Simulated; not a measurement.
Starting geometry of a relaxation of a model of amorphous Hf$_{20}$O$_{40}$, as a machine-learned potential (CHGNet) left it. It is a model cell: composition and starting density were chosen by hand, and all elements were melted together.

```yaml
crystal:
  lattice:
    - [9.46046, 0.00000, 0.00000]
    - [0.00000, 9.46046, 0.00000]
    - [0.00000, 0.00000, 9.46046]
  atoms:
    - { symbol: Hf, position: [0.55769, 0.11520, 0.21346] }
    - { symbol: Hf, position: [0.32904, 0.37610, 0.04348] }
    - { symbol: Hf, position: [0.04293, 0.12326, 0.99040] }
    - { symbol: Hf, position: [0.37437, 0.74291, 0.17134] }
    - { symbol: Hf, position: [0.21391, 0.07163, 0.30129] }
    - { symbol: Hf, position: [0.12426, 0.07640, 0.65622] }
    - { symbol: Hf, position: [0.82328, 0.08181, 0.44581] }
    - { symbol: Hf, position: [0.46760, 0.09731, 0.57995] }
    - { symbol: Hf, position: [0.69071, 0.98351, 0.85554] }
    - { symbol: Hf, position: [0.32086, 0.76816, 0.53424] }
    - { symbol: Hf, position: [0.19858, 0.77162, 0.86151] }
    - { symbol: Hf, position: [0.36895, 0.43857, 0.69366] }
    - { symbol: Hf, position: [0.97900, 0.43849, 0.86762] }
    - { symbol: Hf, position: [0.44505, 0.41881, 0.36038] }
    - { symbol: Hf, position: [0.89464, 0.75077, 0.68067] }
    - { symbol: Hf, position: [0.59004, 0.61690, 0.90535] }
    - { symbol: Hf, position: [0.69789, 0.70801, 0.31900] }
    - { symbol: Hf, position: [0.71674, 0.45408, 0.56912] }
    - { symbol: Hf, position: [0.77426, 0.40031, 0.15918] }
    - { symbol: Hf, position: [0.01874, 0.77992, 0.22595] }
    - { symbol: O, position: [0.28971, 0.64575, 0.71210] }
    - { symbol: O, position: [0.56811, 0.55258, 0.69436] }
    - { symbol: O, position: [0.47898, 0.72496, 0.37689] }
    - { symbol: O, position: [0.72246, 0.76954, 0.81908] }
    - { symbol: O, position: [0.18110, 0.76609, 0.35254] }
    - { symbol: O, position: [0.27779, 0.99512, 0.49687] }
    - { symbol: O, position: [0.02520, 0.22761, 0.79284] }
    - { symbol: O, position: [0.87543, 0.60192, 0.22160] }
    - { symbol: O, position: [0.40393, 0.73296, 0.95279] }
    - { symbol: O, position: [0.83245, 0.87365, 0.31099] }
    - { symbol: O, position: [0.80072, 0.26638, 0.52872] }
    - { symbol: O, position: [0.33123, 0.51998, 0.19568] }
    - { symbol: O, position: [0.00896, 0.66710, 0.85502] }
    - { symbol: O, position: [0.87032, 0.02334, 0.94423] }
    - { symbol: O, position: [0.59896, 0.12505, 0.73840] }
    - { symbol: O, position: [0.45269, 0.89036, 0.65105] }
    - { symbol: O, position: [0.59277, 0.67759, 0.12847] }
    - { symbol: O, position: [0.84508, 0.95861, 0.63123] }
    - { symbol: O, position: [0.76192, 0.19476, 0.24471] }
    - { symbol: O, position: [0.58975, 0.01814, 0.03390] }
    - { symbol: O, position: [0.60362, 0.04575, 0.41707] }
    - { symbol: O, position: [0.16612, 0.73879, 0.07596] }
    - { symbol: O, position: [0.10288, 0.83857, 0.65053] }
    - { symbol: O, position: [0.29156, 0.21707, 0.66461] }
    - { symbol: O, position: [0.37595, 0.95581, 0.21461] }
    - { symbol: O, position: [0.95022, 0.32119, 0.05619] }
    - { symbol: O, position: [0.78218, 0.66728, 0.51568] }
    - { symbol: O, position: [0.06084, 0.98827, 0.17295] }
    - { symbol: O, position: [0.53792, 0.32492, 0.14904] }
    - { symbol: O, position: [0.16969, 0.99121, 0.86469] }
    - { symbol: O, position: [0.65796, 0.48197, 0.35141] }
    - { symbol: O, position: [0.19372, 0.43904, 0.89007] }
    - { symbol: O, position: [0.51691, 0.33498, 0.55445] }
    - { symbol: O, position: [0.46552, 0.43104, 0.89405] }
    - { symbol: O, position: [0.04273, 0.10907, 0.45003] }
    - { symbol: O, position: [0.37942, 0.21432, 0.34319] }
    - { symbol: O, position: [0.88723, 0.49773, 0.68933] }
    - { symbol: O, position: [0.22407, 0.20352, 0.10654] }
    - { symbol: O, position: [0.75556, 0.48281, 0.96357] }
    - { symbol: O, position: [0.31671, 0.51575, 0.49298] }
```

Level of theory: PBE, scalar-relativistic without spin-orbit coupling (plane waves to 420 eV, PAW). Sampling: the zone centre alone; Fermi-Dirac width 0.02 eV; no spin polarisation. The cell is held.

Neighbours within Hf-Hf 3.34 Å, Hf-O 2.70 Å, O-O 1.58 Å count as bonded. Two cations that share two anions don't count as bonded, nor two that share one unless they lie closer than Hf-Hf 3.25 Å.

Task: What does the relaxation do?

Result: The energy falls by 2 meV/atom in 8 steps, and the largest force component goes from 0.35 to 0.019 eV/Å. The calculation finished and met its thresholds. Stress components of up to 5.9 GPa stay. Mean coordination at one set of cut-offs (metal atoms count anions alone where O, N, F or Cl are present): Hf 6.05 to 6.05, O 3.02 to 3.02.

Task: Which 6 atoms move most, and how (Å, apart from the cell's own change and a common shift)?

Result: 
| atom | dx | dy | dz |
|---|---|---|---|
| O34 | -0.04 | -0.02 | -0.06 |
| Hf9 | -0.07 | -0.01 | -0.03 |
| O29 | 0.03 | 0.06 | 0.00 |
| O57 | 0.03 | 0.06 | -0.02 |
| O25 | 0.01 | 0.07 | -0.01 |
| O60 | 0.03 | 0.05 | 0.01 |
